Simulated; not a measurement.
CsPbI3 with two functionals, holes 3.0×10^21 cm⁻³

The parent structure is CsPbI₃ in the cubic perovskite structure (space group Pm-3m, No. 221; a = 6.390 Å).

(Cell as relaxed with PBE.)

Levels (PAW): PBE (420 eV, scalar-relativistic without spin-orbit coupling); r2SCAN (500 eV, no spin-orbit coupling).

Each level relaxes its own structure.

| base | PBE | r2SCAN |
|---|---|---|
| volume per atom | 52.20 Å³ | 50.79 Å³ |
| lattice parameter a | 639.0 pm | 633.3 pm |
| band gap | 1.48 eV | 1.70 eV |

The change: holes 3.0×10^21 cm⁻³, on a uniform background at fixed cell.

| quantity | PBE | r2SCAN |
|---|---|---|
| gap between the host's bands | 1.54 eV | 1.71 eV |
| gap character | direct at R | direct at R |
| Fermi level relative to the doped band's edge (positive inside the band; to 0.05 eV) | +0.70 eV | +0.90 eV |
| shift of the gap caused by the change | +0.06 eV | +0.01 eV |

PBE's gap between the host's bands lies 0.17 eV below r2SCAN's; PBE's Fermi level from band edge lies 0.20 eV below r2SCAN's; PBE's shift of the gap caused by the change lies 0.05 eV above r2SCAN's; the two agree on the gap character. Neither level is exact; r2SCAN is the comparison here, not a measurement.

Charged cell with a jellium background: band edges are those of the host's band count, energies are not comparable with the neutral cell, and many-body gap narrowing is missing. Spin-orbit coupling, missing from the scalar runs, can matter with I and Pb. No phonon test of stability was made. Many cubic perovskites are stable only at high temperature; tilts and polar distortions were not tested. This is not the structure that CsPbI3 has at room temperature and ambient pressure.
